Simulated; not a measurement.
## Nb: element substitutions

Take Nb in the bcc (W type) structure (space group Im-3m, No. 229; a = 3.2713 Å) as the base.

Each row replaces one element on all its sites; cell and atoms are relaxed.

Method: PBEsol, no SOC.

| variant | shortest interatomic distance | density |
|---|---|---|
| base | 2.833 Å | 8.81 g/cm³ |
| Nb → Be | ___ | 1.93 g/cm³ |
| Nb → Ta | 2.842 Å | ___ |
| Nb → Sb | 3.230 Å | 7.79 g/cm³ |
| Nb → Hf | ___ | 13.94 g/cm³ |

Question: What belongs in the blanks?

Answer: 
- Nb → Be, shortest interatomic distance: 2.159 Å
- Nb → Ta, density: 17.00 g/cm³
- Nb → Hf, shortest interatomic distance: 3.023 Å

Whether these cells are dynamically stable was not tested. For Be and Sb in this form, whether it has been made was not checked. All final runs are without spin polarisation. This is not the structure that Be has at room temperature and ambient pressure. This is not the structure that Sb has at room temperature and ambient pressure. This is not the structure that Hf has at room temperature and ambient pressure.
